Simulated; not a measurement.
Starting geometry of a relaxation of a model of amorphous B$_{32}$N$_{32}$Ru, as a machine-learned potential (CHGNet) left it. It is a model cell: composition and starting density were chosen by hand, and all elements were melted together.

```
CELL_PARAMETERS angstrom
      8.75128     0.00000     0.00000
      0.00000     8.75128     0.00000
      0.00000     0.00000     8.75128
ATOMIC_POSITIONS crystal
  B  0.40473 0.44080 0.84801
  B  0.58706 0.31233 0.35247
  B  0.77203 0.62647 0.76513
  B  0.85904 0.84342 0.58990
  B  0.99299 0.03252 0.42550
  B  0.91549 0.79622 0.30732
  B  0.82343 0.07495 0.82041
  B  0.31148 0.87913 0.66607
  B  0.22573 0.64158 0.80838
  B  0.87763 0.45223 0.11997
  B  0.17271 0.12302 0.71691
  B  0.44643 0.34431 0.58836
  B  0.39988 0.62771 0.57150
  B  0.19472 0.91010 0.91745
  B  0.65298 0.04396 0.24770
  B  0.80978 0.12723 0.60164
  B  0.68206 0.61164 0.51414
  B  0.73534 0.55290 0.28451
  B  0.70120 0.78271 0.14302
  B  0.87924 0.95620 0.07691
  B  0.16705 0.34289 0.73505
  B  0.54127 0.45404 0.11613
  B  0.07491 0.41965 0.22765
  B  0.16953 0.22841 0.42031
  B  0.66617 0.34324 0.77124
  B  0.07195 0.12389 0.95754
  B  0.83923 0.24266 0.31747
  B  0.34746 0.43336 0.35422
  B  0.07128 0.70259 0.07232
  B  0.48136 0.07413 0.47045
  B  0.50893 0.85527 0.46571
  B  0.12757 0.98639 0.19206
  N  0.75936 0.20941 0.74054
  N  0.02632 0.54986 0.12199
  N  0.88567 0.15917 0.46127
  N  0.80325 0.68980 0.61723
  N  0.18599 0.23377 0.58930
  N  0.11542 0.22190 0.83715
  N  0.40775 0.95206 0.55808
  N  0.00553 0.85185 0.16643
  N  0.19414 0.36923 0.32362
  N  0.56061 0.97281 0.36061
  N  0.77731 0.71348 0.27514
  N  0.93484 0.33329 0.22040
  N  0.94516 0.87320 0.44929
  N  0.24040 0.47307 0.80684
  N  0.18692 0.02822 0.04348
  N  0.53613 0.70140 0.50313
  N  0.21606 0.97081 0.76255
  N  0.49689 0.34908 0.74745
  N  0.46923 0.50746 0.98200
  N  0.83288 0.97796 0.68173
  N  0.73939 0.48237 0.81272
  N  0.12815 0.07305 0.33837
  N  0.16582 0.74295 0.93839
  N  0.30801 0.71500 0.68314
  N  0.50430 0.23169 0.48274
  N  0.37394 0.47615 0.51471
  N  0.47479 0.40204 0.25385
  N  0.70799 0.47273 0.42311
  N  0.72309 0.94800 0.12918
  N  0.71457 0.49075 0.12484
  N  0.91720 0.05958 0.95853
  N  0.68859 0.20476 0.25968
  Ru 0.64714 0.65138 0.96200
```

Calculation: PBE, scalar-relativistic without spin-orbit coupling (plane waves to 420 eV, PAW). Sampling: one k-point at (1/4, 1/4, 1/4); Fermi-Dirac width 0.01 eV; collinear spin, started from moments on atoms; no Hubbard U, moments started parallel, and no other order was tried (at the end a net moment of 2.0 μB). The cell is held.

Neighbours within B-B 1.97 Å, B-N 1.90 Å, B-Ru 2.53 Å, N-N 1.70 Å, N-Ru 2.39 Å, Ru-Ru 3.21 Å count as bonded. Two cations that share two anions don't count as bonded, nor two that share one unless they lie closer than B-B 1.80 Å, B-Ru 2.46 Å, Ru-Ru 3.12 Å.

Q: What does the relaxation do?

A: The energy falls by 17 meV/atom in 17 steps, and the largest force component goes from 1.71 to 0.016 eV/Å. The calculation finished and met its thresholds. Stress components of up to 3.1 GPa stay. Mean coordination at one set of cut-offs (metal atoms count anions alone where O, N, F or Cl are present): B 3.03 to 3.06, N 3.06 to 3.09, Ru 3.00 to 3.00.

Q: Which 12 atoms move most, and how (Å, apart from the cell's own change and a common shift)?

A: 
```csv
atom,dx,dy,dz
B17,0.00,0.22,-0.40
N48,-0.11,0.04,-0.24
N42,-0.19,0.13,-0.11
N43,-0.01,-0.08,0.24
B31,-0.14,0.07,-0.16
N36,-0.17,0.08,-0.12
N44,0.08,-0.16,-0.13
N61,0.05,-0.04,0.18
B3,-0.05,-0.02,-0.18
B19,0.02,-0.04,0.15
B2,0.08,0.09,0.10
B18,0.11,-0.11,-0.02
```
